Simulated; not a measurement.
Base system: CdTe in the zinc blende structure (space group F-43m, No. 216; a = 6.489 Å). Axes: x, y, z lie along the cube axes.

Structures relaxed with PBEsol/PAW, no spin-orbit coupling.

Base:

Simulated powder pattern, Cu Kα1, λ = 1.54056 Å (kinematic, ideal powder, no thermal factors, no anomalous dispersion; the 10 strongest lines at most, above 2 %, up to 2θ = 90°):

| 2θ (°) | I/Imax (%) | hkl |
|---|---|---|
| 23.73 | 100 | (111) |
| 39.24 | 79 | (220) |
| 46.37 | 49 | (311) |
| 56.70 | 13 | (400) |
| 62.32 | 20 | (331) |
| 71.12 | 26 | (422) |
| 76.17 | 14 | (333) |
| 84.37 | 8.4 | (440) |
| 89.22 | 15 | (531) |

The change: biaxial strain +0.50 %, plane normal [001], relaxed out of plane (Cartesian); in-plane vectors clamped, the third vector and the atoms free.

Q: How do the reflections move or split?

A: 
Simulated powder pattern, Cu Kα1, λ = 1.54056 Å (kinematic, ideal powder, no thermal factors, no anomalous dispersion; the 10 strongest lines at most, above 2 %, up to 2θ = 90°):

```tsv
2θ (°)	d (Å)	I/Imax (%)	hkl
23.70	3.750	100	(111)
39.03	2.306	27	(202)
39.27	2.292	52	(220)
46.18	1.964	33	(311)
46.60	1.948	16	(131)
56.39	1.630	8.9	(400)
62.36	1.488	13	(331)
70.87	1.329	18	(422)
71.35	1.321	8.6	(242)
75.76	1.254	7.3	(511)
```

The indices refer to the base's conventional cell with its axes renamed, so that the second index, not the third, belongs to the strain normal; one index is shown for lines that coincide. The space group is now I-4m2 (No. 119).

Whether these cells are dynamically stable was not tested.
